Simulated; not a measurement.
Response to strain in MoTe2

Take MoTe₂ in the 2H-MoS2 type structure (space group P6_3/mmc, No. 194; layered, stacked along the Cartesian z axis) as the base.

```yaml
crystal:
  lattice:
    - [3.49670, 0.00000, 0.00000]
    - [-1.74835, 3.02823, 0.00000]
    - [0.00000, 0.00000, 13.69730]
  atoms:
    - { symbol: Mo, position: [0.33333, 0.66667, 0.75000] }
    - { symbol: Mo, position: [0.66667, 0.33333, 0.25000] }
    - { symbol: Te, position: [0.33333, 0.66667, 0.11734] }
    - { symbol: Te, position: [0.66667, 0.33333, 0.61734] }
    - { symbol: Te, position: [0.66667, 0.33333, 0.88266] }
    - { symbol: Te, position: [0.33333, 0.66667, 0.38266] }
```

Cartesian axes are those of the cell as printed.

Strains are applied to the cell and any free atomic positions relax.

Method: PBE-D3(BJ) (plane waves to 420 eV, PAW, no SOC), earlier PAW set.

Candidates:
(a) tensor shear ε_yz = −0.45 %
(b) isotropic strain −1.26 %
(c) isotropic strain −2.54 %
(d) isotropic strain −0.62 %
(e) strain tensor (xx, yy, zz, yz, xz, xy) = (−1.97, −1.27, +0.41, +0.44, −1.74, −0.23) %

Notes on the quantities. energy relative to the base: free energy F.

**Question.** Order them by energy relative to the base, lowest first.

**Answer.** (a) tensor shear ε_yz = −0.45 % (+0.2 meV/atom), (d) isotropic strain −0.62 % (+1.4 meV/atom), (b) isotropic strain −1.26 % (+5.8 meV/atom), (e) strain tensor (xx, yy, zz, yz, xz, xy) = (−1.97, −1.27, +0.41, +0.44, −1.74, −0.23) % (+10 meV/atom), (c) isotropic strain −2.54 % (+25 meV/atom)

Stability against distortions was not tested. The program warned that a D3 coordination switch lies within reach, so dispersion energies are less smooth here.

The program is a quantum-chemistry and plane-wave code.
